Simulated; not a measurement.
Consider Ru in the hcp (Mg type) structure (space group P6_3/mmc, No. 194).

```
CELL_PARAMETERS angstrom
      2.70456     0.00000     0.00000
     -1.35228     2.34222     0.00000
      0.00000     0.00000     4.26009
ATOMIC_POSITIONS crystal
  Ru 0.33333 0.66667 0.75000
  Ru 0.66667 0.33333 0.25000
```

The other end (x = 1) is Pd in the hcp (Mg type) structure (space group P6_3/mmc, No. 194; a model cell, its experimental status unchecked): 15.00 Å³/atom, gap zero; this end may not be an ambient phase.

Computed with DFT with r2SCAN, PAW potentials and a 500 eV plane-wave cutoff, without spin-orbit coupling.

Pd replaces a fraction x of Ru; each row is one arrangement (x, atoms in the cell, starting space group or random), fully relaxed.

One change was made to it. Results:

| quantity | base | after |
|---|---|---|
| deviation of the volume from the linear (Vegard-type) interpolation | – | -0.4 % |
| shortest interatomic distance | 2.641 Å | 2.617 Å |
| mixing energy (to 0.01 eV only: unlike meshes or grids) (against an end that may be hypothetical) | – | +0.21 eV/atom |

Question: Name the change that was made.
A) x(Pd) = 0.625, 8 atoms, Pmm2
B) x(Pd) = 0.5, 8 atoms, C2
C) x(Pd) = 0.75, 4 atoms, Pmm2

Answer: A, x(Pd) = 0.625, 8 atoms, Pmm2. For comparison, the shortest interatomic distance in the other runs: x(Pd) = 0.5, 8 atoms, C2 gives 2.600 Å; x(Pd) = 0.75, 4 atoms, Pmm2 gives 2.705 Å.

These are small ordered cells, not random alloys; other orderings at the same x differ. No phonon test of stability was made. All final runs are without spin polarisation. Pd lies near a magnetic instability that expansion can trigger; it was not tested. Pd and Pd3Ru have a high density of states at the Fermi level and may be magnetic at this level. This is not the structure that Pd has at room temperature and ambient pressure.
